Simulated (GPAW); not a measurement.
**Short convergence ladders for Re (P-3m1, 2 atoms in the cell)**

```yaml
crystal:
  lattice:
    - [1.37310, -2.37828, 0.00000]
    - [1.37310, 2.37828, 0.00000]
    - [0.00000, 0.00000, 4.43770]
  atoms:
    - { symbol: Re, position: [0.33333, 0.66667, 0.26127] }
    - { symbol: Re, position: [0.66667, 0.33333, 0.75000] }
```

Base method: PBE, GPAW PAW datasets PBE (gpaw-data 1.0.1) (plane waves; GPAW 25.7.0).

Base settings: mode = pw; ecut = 600 eV; xc = PBE; kpts = 6 6 4; mesh shift (steps) = 0 0 0; occupations.name = methfessel-paxton; occupations.width = 0.1 eV; occupations.order = 0; nbands = -10; convergence.density = 1e-05 e/electron.

The count of work is k-points × plane waves × bands × iterations; it is no time. Core times come from one kind of shared machine, to one figure; runs under 30 s give none.

**Shifted k-point meshes**

In this ladder: kpts_shift = 0.5 0.5 0.5. In a hexagonal cell like this one, a half-step shift in the plane breaks the threefold symmetry, so these meshes are less symmetric than the crystal. Γ-centred meshes are the usual choice here, and this ladder doesn't show how fast they converge.

Only quantities that move along the ladder and can be compared are tabulated.

| kpts | free energy less the last step's (meV/atom) | pressure (GPa) | largest difference of a force vector from the last step's (eV/Å) | count of work / last | core time / last (rough) |
|---|---|---|---|---|---|
| 2 2 2 | -149.03 | 14.20 | 0.393 | 0.018 | – |
| 4 4 2 | -3.50 | 12.86 | 0.329 | 0.055 | – |
| 5 5 3 | 25.04 | 12.84 | 0.339 | 0.20 | – |
| 7 7 4 | 2.18 | 12.09 | 0.122 | 0.39 | 0.3 |
| 9 9 5 | 10.40 | 11.99 | 0.127 | 0.94 | 0.7 |
| 11 11 6 | 0.00 | 11.72 | 0.000 | 1.0 | 1 |

Coarsest kpts that holds the forces within 0.02 eV/Å: not settled: the last two steps still differ by 0.13 eV/Å, over half the tolerance, so the ladder does not show it.

State of the pressure at the end of the ladder: still drifting one way, by 0.38 GPa over the last two steps, so the last step is no safe reference.

Coarsest kpts that holds the free energy within 5 meV/atom: not settled: the last two steps still differ by 10 meV/atom, over half the tolerance, so the ladder does not show it.

Two neighbours can agree and both be off: 4 4 2 and 5 5 3 differ by 0.02 GPa in the pressure, yet lie about 1.1 GPa from the last step.

**The width of Fermi-Dirac smearing**

In this ladder: kpts = 10 10 7; occupations.name = fermi-dirac; occupations.order = default.

Narrow widths need finer meshes than wide ones, so the last steps can hold mesh noise.

Only quantities that move along the ladder and can be compared are tabulated; pressure and forces are left out, as mesh noise rules them at narrow widths.

| occupations.width | free energy less the last step's (meV/atom) | energy extrapolated to zero width less the last step's (meV/atom) |
|---|---|---|
| 1 eV | -1395.67 | 8.30 |
| 0.5 eV | -333.48 | 7.68 |
| 0.3 eV | -108.11 | 6.63 |
| 0.1 eV | 0.00 | 0.00 |

Widest occupations.width that holds the free energy within 5 meV/atom: not settled: the last two steps still differ by 110 meV/atom, over half the tolerance, so the ladder does not show it.

Widest occupations.width that holds the energy extrapolated to zero width within 2 meV/atom: not settled: the last two steps still differ by 6.6 meV/atom, over half the tolerance, so the ladder does not show it.

The extrapolation to zero width removes most of the smearing's effect on the energy.

**The setting conv density**

Moved along: convergence.energy, convergence.eigenstates.

The mesh stays at the base's, so the ladder's end is converged at best in this setting alone.

Only quantities that move along the ladder and can be compared are tabulated.

| convergence.density | pressure (GPa) | largest difference of a force vector from the last step's (eV/Å) |
|---|---|---|
| 0.01 e/electron | 12.27 | 0.133 |
| 0.001 e/electron | 12.60 | 0.006 |
| 0.0001 e/electron | 12.49 | 0.000 |
| 1e-05 e/electron | 12.49 | 0.000 |
| 1e-06 e/electron | 12.49 | 0.000 |
| 1e-07 e/electron | 12.49 | 0.000 |

Coarsest convergence.density that holds the pressure within 0.2 GPa of the last step, with all finer ones: 0.001 e/electron; the step before is off by 0.22 GPa.

Coarsest convergence.density that holds the forces within 0.01 eV/Å of the last step, with all finer ones: 0.001 e/electron; the step before is off by 0.13 eV/Å.

On the base run: the starting cell has typed, rounded lattice constants, without a prior relaxation at this level. Its lattice was rescaled by up to half a per cent. One atom was moved a little off its site on purpose. Spin polarisation is off. In the base run, with a pressure of about 12 GPa the cell is away from its equilibrium volume at this level. Without a gap this mesh is coarse (it stands for a supercell whose shortest vector is 16 Å).

Left out of this page: 2 runs of the series outside the window shown, repeating another row's setting, or not comparable.
